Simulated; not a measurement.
Consider the energy of the free GaN sheet (cell A) over GaN (wurtzite, P6₃mc). Reaction: GaN (wurtzite) → cell A. A negative value means that the right-hand side lies lower. The value is per atom of the right-hand side.

Cell A: a sheet of composition GaN built on GaN (wurtzite, P6₃mc) (0001), with 1 atoms on that crystal's sites, 2 atoms, hexagonal cell of 3.22 Å (9.0 Å²), symmetry P-6m2 within 0.02 Å, 0.0 Å thick under 16 Å of vacuum, in-plane vectors held at the crystal's; planes from bottom to top: GaN, all atoms in one plane; spin state with PBE: run without spin, k-point mesh 11×11×1.
```yaml
crystal:
  lattice:
    - [3.21838, 0.00000, 0.00000]
    - [-1.60919, 2.78720, 0.00000]
    - [0.00000, 0.00000, 16.00000]
  atoms:
    - { symbol: Ga, position: [0.33333, 0.66667, 0.50000] }
    - { symbol: N, position: [0.66667, 0.33333, 0.50000] }
```

Reference: GaN (wurtzite, P6₃mc), 4 atoms in the cell, the relaxed perfect crystal repeated, atoms not moved again, k-point mesh 11×11×6 on the run's own vectors.

Computed with an electronic-structure code (plane waves, PAW), the program's default PAW set, cutoff 420 eV, 500 eV for r2SCAN. The structures are at rest with PBE, within the held lattices; other levels are single points on them. HSE06 runs on coarser k-point meshes, mended by the PBE difference between the two meshes. Neutral cells; Fermi-Dirac smearing of at most 0.05 eV in the solids, energies taken to zero width. The lattices are those relaxed with PBE or held as stated, so at other levels the solids can be strained, which adds to the spread. A dispersion term (D3(BJ), or D4 for r2SCAN) was computed beside these levels and is taken off wherever the name lacks it. Static lattices, no vibrational contributions. Cell A has symmetry P-6m2 within 0.02 Å and got no random move, so less symmetric positions, which may lie lower, weren't tried.

Task: Predict the value from PBE.

Result: 356 meV/atom, for GaN (wurtzite) → cell A.

Task: What do the other levels give, and how wide is the spread?

Result: 
| Functional | value (meV/atom) | less PBE |
|---|---|---|
| r2SCAN | 457 | 101 |
| HSE06 | 403 | 47 |

The levels shown span 101 meV/atom, from PBE (356) to r2SCAN (457).

The program is a code for electronic structure.
